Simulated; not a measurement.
## Defect calculation: H interstitial started at a bond centre in zinc-blende ZnSe

Computed with PBE, PAW (plane waves to 420 eV). Cell: 64 sites, 2×2×2 repeats of a cell of 8 atoms; final energies on a 2×2×2 shifted mesh. Site at the start: bond centre of Zn and Se, 2.48 Å. Finite-size correction: monopole term and site-potential alignment. Dielectric constants: PBE linear response of the host. Host gap at this level: 1.15 eV. These values are not converged in cell size to better than tenths of an eV. The semilocal functional narrows the gap, so deep levels can fall outside it. Spin–orbit coupling is left out. Each state is the lowest found from its start.

The name describes the start; the neighbours show where the atoms ended.

Charges with a result: +1, 0, −1. Others weren't obtained, and one of them could lie lower, also by skipping a charge.

```
charge         moment (μB)  largest move off a lattice site (Å)  neighbours of the last H atom of the defect at the end (Å)  image correction with alignment (eV)
------  ------------------  -----------------------------------  ----------------------------------------------------------  ------------------------------------
+1      not spin-polarised                                 0.72                                            Se 1.49, Zn 2.11                                  0.16
0*                     1.0                                 0.60                                            Zn 1.66, Se 1.77                                     –
−1†     not spin-polarised                                 1.24                 Zn 1.52, Se 2.33, Zn 3.05, Zn 3.08, Zn 3.10                                  0.16
```

* At this level the carrier isn't localised at the defect: at charge 0 electrons occupy the conduction band. Such a state is shallow or no state of the defect, and this cell gives it no level.

† Not settled in this cell, so no level is given: charge −1: level within 0.1 eV of a band edge or past it.

Not the lowest form: the same atoms on another site or from another start ended lower, by 1.09 eV at charge −1.

Flagged in the runs: a strain field that reaches the edge of the cell.
